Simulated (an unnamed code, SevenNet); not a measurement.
For SrZrN₂ (R-3m, No. 166, 4 atoms in the cell; start mp-9382), the machine-learned potential SevenNet-0 (trained on PBE and PBE+U data) gives:

| Property | Value |
|---|---|
| lattice constant a | 3.397 Å |
| lattice parameter c | 17.854 Å |

**Question.** What does PBEsol (PAW; the unnamed code) give for the same quantities?

**Answer.** 
- lattice constant a: 3.347 Å (decreases by 1.5 %)
- lattice parameter c: 17.611 Å (decreases by 1.4 %)

Changes are worked out from the printed values.

Unless a cell is named, each level is at its own relaxed cell (SevenNet-0 14.87, PBEsol 14.23 Å³/atom).

Caveats: the relaxation could not lower the start's symmetry, so the cell can be a saddle point above a distorted one (SevenNet-0, PBEsol). The unnamed code's density-functional and Hartree–Fock values are scalar-relativistic unless marked +SOC, with PAW data made under PBE.

A start named mp-… is a Materials Project structure, which need not be a measured phase.
